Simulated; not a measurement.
```
CELL_PARAMETERS angstrom
      5.01764     0.00000     0.00000
     -2.50882     4.34540     0.00000
      0.00000     0.00000    28.14900
ATOMIC_POSITIONS crystal
  B  0.16662 0.33339 0.31584
  B  0.16678 0.83338 0.31584
  B  0.66667 0.33333 0.31588
  B  0.66661 0.83322 0.31584
  N  0.33335 0.16680 0.31564
  N  0.33333 0.66667 0.31542
  N  0.83320 0.16655 0.31564
  N  0.83345 0.66665 0.31564
  Ag 0.33327 0.33317 0.43251
  Ag 0.66683 0.00010 0.43251
  Ag 0.99990 0.66673 0.43251
  Ag 0.00000 0.00000 0.51625
  Ag 0.33333 0.66667 0.51621
  Ag 0.66667 0.33333 0.51624
  Ag 0.00000 0.33333 0.59913
  Ag 0.33333 0.00000 0.59913
  Ag 0.66667 0.66667 0.59913
  Ag 0.33333 0.33333 0.68310
  Ag 0.66667 0.00000 0.68310
  Ag 0.00000 0.66667 0.68310
```

Level of theory: PBE+D3(BJ) (plane waves to 420 eV, PAW). No spin–orbit coupling. Its k-point mesh 9×9×1, Fermi–Dirac width 0.05 eV. A dipole correction is on.

**Question.** Name the layers and their stacking, and give its binding and band alignment.

**Answer.** Ag-slab (√3×√3) on hBN (2×2), twisted by 150.0° (the planes next to the gap being B/N below and Ag above; layers strained to one cell); the local minimum reached from a spacing of 3.3 Å, and another start can end elsewhere.
| Item | Value |
|---|---|
| step of the vacuum level across the stack (top less bottom) | +0.75 eV |
| in-plane strain of Ag-slab against the same thin slab relaxed alone | +1.2 % |
| interaction energy of the frozen layers | -26.9 meV/Å² |
| interaction energy without the D3 term at this geometry | +4.6 meV/Å² |
| work functions of the lower and upper faces | 3.72 and 4.47 eV |
| electron and hole barriers of hBN, by shifting the isolated sheet's edges rigidly with the potential inside it | 2.49 and 2.19 eV |
| work function of the free Ag-slab face | 4.47 eV |
| electron barrier by the Schottky–Mott rule, from the layers frozen as in the stack | 3.36 eV |
